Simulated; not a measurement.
This concerns the energy of one form of C over another. The value is E(A) − E(B), in meV per atom.

A: C (hypothetical honeycomb framework of threefold-bonded atoms with open channels, P6₃/mmc), 20 atoms in the cell, k-point mesh 13×3×3 on the run's own vectors.
```
C
1.0
    0.00000     0.00000     2.44647
   13.78829     0.00000     0.00000
   -6.89414    11.94101     0.00000
C
20
Cartesian
  0.00000   7.96067   1.83485
  0.00000   9.44101   1.83485
  0.00000  10.14880   0.61162
  0.00000  11.58785   0.61162
  6.89414   0.35315   1.83485
  6.89414   1.79220   1.83485
  6.89414   2.50000   0.61162
 -1.28201   7.22050   1.83485
 -1.89498   6.86660   0.61162
 -3.14123   6.14708   0.61162
 10.03538   5.79393   1.83485
  8.78912   5.07440   1.83485
  8.17615   4.72050   0.61162
  1.28201   7.22050   1.83485
  1.89498   6.86660   0.61162
  3.14123   6.14708   0.61162
  3.75291   5.79393   1.83485
  4.99916   5.07440   1.83485
  5.61213   4.72050   0.61162
  6.89414   3.98034   0.61162
```

B: C (graphite, P6₃/mmc), 4 atoms in the cell, k-point mesh 18×18×6 on the run's own vectors.
```xyz
4
Lattice="2.4650 0.0000 0.0000 -1.2325 2.1347 0.0000 0.0000 0.0000 6.7419" Properties=species:S:1:pos:R:3 pbc="T T T"
C      0.0000     0.0000     1.6855
C      0.0000     0.0000     5.0564
C      0.0000     1.4232     1.6855
C      1.2325     0.7116     5.0564
```

Computed with an electronic-structure code (plane waves, PAW), the program's default PAW set, cutoff 420 eV, 500 eV for r2SCAN. The structures are at rest with PBE+D3(BJ); other levels are single points on them. Neutral cells; Fermi-Dirac smearing of at most 0.05 eV in the solids, energies taken to zero width. The lattices are those relaxed with PBE+D3(BJ), so at other levels the solids can be strained, which adds to the spread. Larger cells are relaxed from a start prepared with the learned potential CHGNet, on a coarser mesh till forces fall under 0.03 eV/Å, which some starts already meet. A dispersion term (D3(BJ), or D4 for r2SCAN) was computed beside these levels and is taken off wherever the name lacks it. Nuclei at rest; no vibrational terms. Cells are local rest points, mostly with their start's symmetry. No phonons were computed, so the higher form may be unstable once its symmetry is let go.

**Question.** What value does r2SCAN give?

**Answer.** 274 meV/atom for A less B, so C (graphite, P6₃/mmc) (B) lies lower.

**Question.** List the value at the remaining levels and say how far they part.

**Answer.** 
```
Method      value (meV/atom)  less r2SCAN
----------  ----------------  -----------
PBE                      235          -39
PBE+D3(BJ)               285           11
r2SCAN+D4                304           30
```

The levels span 69 meV/atom, from PBE (235) to r2SCAN+D4 (304).

The program is a quantum-chemistry and plane-wave code.
